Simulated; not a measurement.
**NiPbO3, pressure series**

Start from NiPbO$_{3}$ (space group R3c, No. 161; a = 5.3898 Å, c = 13.0011 Å (hexagonal axes); non-magnetic; a cell from a computed database, its experimental status unchecked).

Cell and atoms are relaxed at each pressure.

Method: PBEsol, PAW, 420 eV (scalar-relativistic without spin-orbit coupling).

```csv
P (GPa),V (Å³/atom)
-1.00,10.986
0.30,10.879
0.70,10.847
1.50,10.786
3.00,10.677
5.00,10.544
```

Problem. Fit a third-order Birch–Murnaghan equation of state.

Solution. Least squares on P(V) = (3B₀/2)[(V₀/V)^(7/3) − (V₀/V)^(5/3)]·[1 + (3/4)(B₀′ − 4)((V₀/V)^(2/3) − 1)] gives V₀ = 10.90 Å³/atom, B₀ = 134 GPa and B₀′ = 6.2.

Load acts through the strain it causes; cell and atoms are relaxed under it. Whether these cells are dynamically stable was not tested. Competing high-pressure phases were not computed. Starting moments died away, wholly or in part, for the base; another magnetic solution may exist. No Hubbard U is applied and the magnetic state is the run's own (NiPbO3 not spin-polarised; NiPbO3 non-magnetic); small cells can't hold the antiferromagnetic order that many such compounds have, so gaps and moments can be off. All final runs are without spin polarisation.
